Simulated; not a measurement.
The parent structure is ZrSe2 in the CdI2 type structure (space group P-3m1, No. 164; layered, stacked along the Cartesian z axis).

```
ZrSe2
1.0
    3.78852     0.00000     0.00000
   -1.89426     3.28095     0.00000
    0.00000     0.00000     6.18210
Zr Se
1 2
Direct
  0.00000   0.00000   0.00000
  0.33333   0.66667   0.25371
  0.66667   0.33333   0.74629
```

Calculations: r2SCAN+rVV10, PAW, 500 eV (no spin-orbit coupling).

Free-standing slabs (3 atom(s) a layer) normal to the stacking axis with 15 Å of vacuum; in-plane cell relaxed.

One change was made to it. Results:

```csv
quantity,base,after
excess energy per area of both faces (slab less bulk energy over the cell's area: twice a surface energy),–,0.30 J/m²
smallest direct gap,1.34 eV,1.44 eV
band gap,0.59 eV,0.84 eV
gap character,–,"indirect, Γ → M"
```

Problem. Which of these changes matches the shifts?
(A) 3 layers
(B) 1 layer
(C) 4 layers

Solution. B, 1 layer. For comparison, the band gap in the other runs: 4 layers gives 0.70 eV; 3 layers gives 0.72 eV.

The excess energy carries the mismatch between the slab's and the bulk's meshes. Whether these cells are dynamically stable was not tested.
